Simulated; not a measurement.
The reference is CdTe in the rock salt structure (space group Fm-3m, No. 225; a = 6.024 Å; a model cell; relaxed with 0.1 eV smearing).

Structures relaxed with plane-wave PAW DFT at the PBE-D3(BJ) level (unnamed code 420 eV), no spin-orbit coupling.

Base:

Simulated powder pattern, Cu Kα1, λ = 1.54056 Å (kinematic, ideal powder, no thermal factors, no anomalous dispersion; the 14 strongest lines at most, above 2 %, up to 2θ = 90°):

```tsv
2θ (°)	I/Imax (%)	hkl
29.64	100	(200)
42.41	74	(220)
52.59	26	(222)
61.53	12	(400)
69.76	33	(420)
77.58	24	(422)
```

Perturbation: an isotropic linear strain of +0.82 %; the atoms relax in the strained cell.

After the change:

Simulated powder pattern, Cu Kα1, λ = 1.54056 Å (kinematic, ideal powder, no thermal factors, no anomalous dispersion; the 14 strongest lines at most, above 2 %, up to 2θ = 90°):

| 2θ (°) | I/Imax (%) | hkl |
|---|---|---|
| 29.39 | 100 | (200) |
| 42.05 | 74 | (220) |
| 52.13 | 26 | (222) |
| 60.97 | 12 | (400) |
| 69.11 | 33 | (420) |
| 76.83 | 24 | (422) |

The indices refer to the base's conventional cell; one index is shown for lines that coincide.

Whether these cells are dynamically stable was not tested. The final runs are not spin-polarised. This is not the structure that CdTe has at room temperature and ambient pressure.
